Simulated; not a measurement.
The reference is TiC in the rock salt structure (space group Fm-3m, No. 225; a = 4.3327 Å; relaxed with 0.1 eV smearing). Axes: x, y, z lie along the cube axes.

Computed with PBE (plane waves to 420 eV, PAW, no spin-orbit coupling), earlier PAW set.

Base values:

| Item | Result |
|---|---|
| Pressure | 0.0 GPa |

Modification: the cell is compressed by 2.15 % along z with no lateral relaxation; the atoms relax in the strained cell.

Question: What happens to the energy relative to the base?

Answer: The energy rises by 8.1 meV/atom.

Question: Predict the new pressure.

Answer: The pressure (mean of the normal stresses, compression positive) goes from zero to 5.9 GPa.

Stability against distortions was not tested. All final runs are without spin polarisation.

The program is a quantum-chemistry and plane-wave code.
